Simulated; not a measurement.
Terminations of the (100) surface of rock-salt TiN, measured from the surface 'clean 1x1'. Atoms come from or go to: Co: hcp Co, ferromagnetic, Cr: bcc Cr, antiferromagnetic, Mg: hcp Mg, Mo: bcc Mo, N: ½ N2(g), Nb: bcc Nb, O: ½ O2(g), Ru: hcp Ru, Ta: bcc Ta, Ti: hcp Ti, V: bcc V, W: bcc W. ΔE is the energy of forming the row's surface from that one (negative: more stable at these reservoirs); the vacuum level's shift is aligned on the shared bottom. No zero-point or thermal terms. These are constructed structures in small cells; real faces may alloy, dewet or reconstruct in larger ones, and not all known structures of the face are among them. Slabs of about 13 Å, Fermi-Dirac smearing of 0.1 eV. Bottom of the slabs: a bare face, its two planes held. Relaxed from the named starts with such symmetry as they have, on meshes of like density; energies extrapolated to zero smearing; spin only where a row says so; no spin-orbit coupling, no U. Brackets mark spin-polarised runs, whose order is one that fits the cell. A dash marks a value that is undefined for that row (no clear gap, or no work function of a gapped slab) or was not read reliably on its mesh.

All values below come from PBE (plane waves to 420 eV, PAW).

```tsv
surface	atoms added per 1x1	ΔE per 1x1 (eV)	shift of the vacuum level (eV)	work function (eV)
a layer of Ru, one atom over each N	+1 Ru	1.62	1.14	4.07
Nb on half the Ti sites of the top plane, c(2x2)	+0.5 Nb, -0.5 Ti	0.66	-0.03	2.93
O on all N sites of the second plane	-1 N, +1 O	[?]	0.05	2.97
a layer of Co, one atom over each Ti [spin, 0.8 μB a cell]	+1 Co	2.57	1.31	4.22
V on all Ti sites of the second plane [spin start, no net moment]	-1 Ti, +1 V	1.40	0.18	3.15
Mo on half the Ti sites of the top plane, c(2x2)	+0.5 Mo, -0.5 Ti	1.49	0.29	3.26
W on all Ti sites of the second plane	-1 Ti, +1 W	3.69	0.29	3.26
Ru on all Ti sites of the second plane	+1 Ru, -1 Ti	4.47	0.33	3.38
Mg on all Ti sites of the second plane	+1 Mg, -1 Ti	[?]	0.72	3.61
a layer of Ta, one atom over each Ti	+1 Ta	[?]	1.28	4.22
Cr on all Ti sites of the top plane [spin, 2.6 μB a cell]	+1 Cr, -1 Ti	2.88	0.90	3.86
top plane replaced by WO (1 O–Ti bonds broke)	-1 N, +1 O, -1 Ti, +1 W	2.29	1.48	4.42
```

**Question.** Complete the blanks.

**Answer.** 
- O on all N sites of the second plane, ΔE per 1x1 (eV): -1.04
- Mg on all Ti sites of the second plane, ΔE per 1x1 (eV): 1.64
- a layer of Ta, one atom over each Ti, ΔE per 1x1 (eV): 3.37
